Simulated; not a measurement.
## ZnSiP2: uniaxial strain ε_xx = +1.50 %

Take ZnSiP2 in the chalcopyrite structure (space group I-42d, No. 122; a = 5.419 Å, c = 10.540 Å) as the base. Axes: x, y, z lie along a, b, c of the conventional cell.

One thing is altered: uniaxial strain ε_xx = +1.50 %, all other strain components held at zero; the atoms relax in the strained cell.

The values are results of PBE (PAW; 420 eV plane waves; scalar-relativistic without spin-orbit coupling), not measurements. Settings: 9×9×9 k-points, 0.05 eV Fermi–Dirac smearing.

The volume per atom goes up by 0.29 Å³ (19.34 Å³ → 19.63 Å³) and the space group changes from I-42d (No. 122) to I2_12_12_1 (No. 24). The shortest interatomic distance goes up by 0.8 pm (227.2 pm → 228.0 pm) and the energy increases by 1.8 meV/atom. The band gap decreases by 0.02 eV (1.36 eV → 1.34 eV) and the gap character stays direct at Γ. The electron mass goes from 1.5 mₑ along c, 0.26 mₑ across (at Γ) to 1.6 mₑ along z, 0.26 mₑ across (at Γ) and the hole mass goes from 0.16 mₑ along c, 0.40 mₑ across (at Γ) to 0.15 mₑ along z, 0.40 mₑ across (at Γ). The valence-band top at Γ (three highest levels, from the VBM) changes from 0.00, -0.13, -0.13 eV to 0.00, -0.12, -0.21 eV and the stress (xx, yy, zz, yz, xz, xy; compression positive) amounts to (-1.98, -0.79, -0.86, 0.00, 0.00, 0.00) GPa.

Final structure:

```yaml
crystal:
  lattice:
    - [-2.74990, 2.70926, 5.26983]
    - [2.74990, -2.70926, 5.26983]
    - [2.74990, 2.70926, -5.26983]
  atoms:
    - { symbol: Zn, position: [0.00033, 0.00033, 0.00000] }
    - { symbol: Zn, position: [0.74967, 0.24967, 0.50000] }
    - { symbol: Si, position: [0.49978, 0.49978, 0.00000] }
    - { symbol: Si, position: [0.25022, 0.75022, 0.50000] }
    - { symbol: P, position: [0.87500, 0.85641, 0.48141] }
    - { symbol: P, position: [0.14236, 0.62500, 0.01736] }
    - { symbol: P, position: [0.37500, 0.39359, 0.51859] }
    - { symbol: P, position: [0.60764, 0.12500, 0.98264] }
```

Cost of the whole job for the changed cell (relaxation, final SCF and bands): roughly 5 core-minutes.

Effective masses come from finite differences of ±0.01 Å⁻¹. Stability against distortions was not tested. k-point labels follow each cell's own Brillouin zone.
